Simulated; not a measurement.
F interstitial in beta Ga2O3 (start: void with 3O nearest, no. 1; 120-site cell, 2×2×2 shifted sampling). All values below come from PBE, PAW (plane waves to 420 eV). Total energies of the localised charge states, counted from that of charge 0, and their image corrections (point charge with alignment); the host's valence-band maximum lies at 7.561 eV on the cells' energy zero and its gap is 2.01 eV.

| charge | moment (μB) | E − E(first) (eV) | correction (eV) |
|---|---|---|---|
| 0 | 1.0 | 0.000 | 0.000 |
| −1 | not spin-polarised | 7.859 | 0.060 |

Task: Derive the transition levels above the valence-band maximum and say which of them are thermodynamic.

Result: A level is the Fermi energy at which two charges have equal formation energy: ε(q/q′) = [E(q′) + corr(q′) − E(q) − corr(q)] / (q − q′) − E_VBM.
ε(0/−1) = [(7.859 + 0.060) − (0.000 + 0.000)] / 1 − 7.561 = 0.36 eV
Thermodynamic levels at least 0.1 eV inside the gap: (0/−1) at 0.36 eV. They hold to tenths of an eV in this cell. Charges with a result: +1, 0, −1. Others weren't obtained, and one of them could lie lower, also by skipping a charge. At charge +1 the carrier sat in host band states, shallow at most. The geometries come from one start. Flagged in the runs: a host whose relaxation on this sampling wasn't shown to rest, a strain field that reaches the edge of the cell.
